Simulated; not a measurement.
# Co on the Si site (silicon host)

Level of theory: PBE, PAW (plane waves to 420 eV). Cell: 64 sites, 2×2×2; final energies on a 2×2×2 shifted mesh. Site at the start: the Si site. Finite-size correction: monopole term and site-potential alignment. Dielectric constants: PBE linear response of the host. Host gap at this level: 0.61 eV. These values are not converged in cell size to better than tenths of an eV. PBE underestimates the host's gap, which shifts levels and can delocalise carriers. Spin–orbit coupling is left out, and no Hubbard U is applied to the open shells. Each state is the lowest found from its start.

Formation energies E_f are given with the Fermi level at the valence-band maximum. Chemical conditions: impurity bounded by its compound with the host (Δμ(Si) = 0.00 eV, Δμ(Co) = -1.40 eV, bounded by fluorite-type CoSi2; only phases computed here count, gases as isolated molecules at 0 K). Reference phases: Co: hcp Co, ferromagnetic, Si: silicon.

```json
[
 {"charge": "+1†", "moment (μB)": "0.0", "largest move off a lattice site (Å)": "0.10", "image correction with alignment (eV)": "0.09", "E_f, impurity bounded by its compound with the host (eV)": "–", "above the lowest spin state (eV)": "0.00"},
 {"charge": "+1†", "moment (μB)": "not spin-polarised", "largest move off a lattice site (Å)": "0.10", "image correction with alignment (eV)": "0.09", "E_f, impurity bounded by its compound with the host (eV)": "–", "above the lowest spin state (eV)": "0.00"},
 {"charge": "0†", "moment (μB)": "1.0", "largest move off a lattice site (Å)": "0.12", "image correction with alignment (eV)": "0.00", "E_f, impurity bounded by its compound with the host (eV)": "2.92", "above the lowest spin state (eV)": "0.00"},
 {"charge": "0†", "moment (μB)": "1.0", "largest move off a lattice site (Å)": "0.12", "image correction with alignment (eV)": "0.00", "E_f, impurity bounded by its compound with the host (eV)": "2.92", "above the lowest spin state (eV)": "0.00"},
 {"charge": "−1*", "moment (μB)": "not spin-polarised", "largest move off a lattice site (Å)": "0.14", "image correction with alignment (eV)": "–", "E_f, impurity bounded by its compound with the host (eV)": "–", "above the lowest spin state (eV)": "0.00"},
 {"charge": "−1*", "moment (μB)": "0.0", "largest move off a lattice site (Å)": "0.14", "image correction with alignment (eV)": "–", "E_f, impurity bounded by its compound with the host (eV)": "–", "above the lowest spin state (eV)": "0.00"},
 {"charge": "−2†", "moment (μB)": "3.0", "largest move off a lattice site (Å)": "0.13", "image correction with alignment (eV)": "0.48", "E_f, impurity bounded by its compound with the host (eV)": "–", "above the lowest spin state (eV)": "0.00"},
 {"charge": "−2†", "moment (μB)": "3.0", "largest move off a lattice site (Å)": "0.13", "image correction with alignment (eV)": "0.48", "E_f, impurity bounded by its compound with the host (eV)": "–", "above the lowest spin state (eV)": "0.00"}
]
```

* Not settled in this cell, so no level is given: at charge −1 a level is filled in part and electrons reach the conduction band. This doesn't show whether the defect has a localised state at this charge. Only starts at 0 and 4 μB were tried, so a state with 2 μB may lie lower.

† Not settled in this cell, so no level is given: charge +1: level within 0.1 eV of a band edge or past it; charge 0: a level filled in part; charge −2: level within 0.1 eV of a band edge or past it.

Starting moments that weren't kept: charge +1 began with 4 μB and ended with 0.0; charge 0 began with 5 μB and ended with 1.0; charge −1 began with 4 μB and ended with 0.0; charge −2 began with 1 μB and ended with 3.0.

All states together cost very roughly 2.4 core-hours.
